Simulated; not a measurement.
# CsPbBr3: tensor shear ε_yz = −2.76 %

Take CsPbBr3 in the cubic perovskite structure (space group Pm-3m, No. 221; a = 6.003 Å) as the base. Axes: x, y, z lie along the cube axes.

The change: a pure shear with ε_yz = ε_zy = -0.0276; the atoms relax in the strained cell.

The values are results of PBE, without spin-orbit coupling, earlier PAW set, not measurements. k-mesh 6×6×6 (Γ-centred); smearing 0.05 eV (Fermi–Dirac).

```csv
quantity,base,changed,shift
volume per atom,43.26 Å³,43.23 Å³,-0.03 Å³
space group,Pm-3m (No. 221),Cmmm (No. 65),–
shortest interatomic distance,3.001 Å,3.001 Å,0.000 Å
energy relative to the base (free energy F),0 meV/atom,+1.8 meV/atom,+1.8 meV/atom
"pressure (mean of the normal stresses, compression positive)",0.00 GPa,0.01 GPa,+0.01 GPa
band gap,1.79 eV,1.71 eV,-0.08 eV
gap character,–,direct at T,–
"stress (xx, yy, zz, yz, xz, xy; compression positive)",–,"(0.01, 0.01, 0.01, 0.24, 0.00, 0.00) GPa",–
```

Final structure:

```
CELL_PARAMETERS angstrom
      6.00277     0.00000     0.00000
      0.00000     6.00277    -0.16568
      0.00000    -0.16568     6.00277
ATOMIC_POSITIONS crystal
  Cs 0.00000 0.00000 0.00000
  Pb 0.50000 0.50000 0.50000
  Br 0.00000 0.50000 0.50000
  Br 0.50000 0.50000 0.00000
  Br 0.50000 0.00000 0.50000
```

With Pb present, leaving out spin-orbit coupling can change the band edges. Stability against distortions was not tested. Many cubic perovskites are stable only at high temperature; tilts and polar distortions were not tested. This is not the structure that CsPbBr3 has at room temperature and ambient pressure. k-point labels follow each cell's own Brillouin zone.
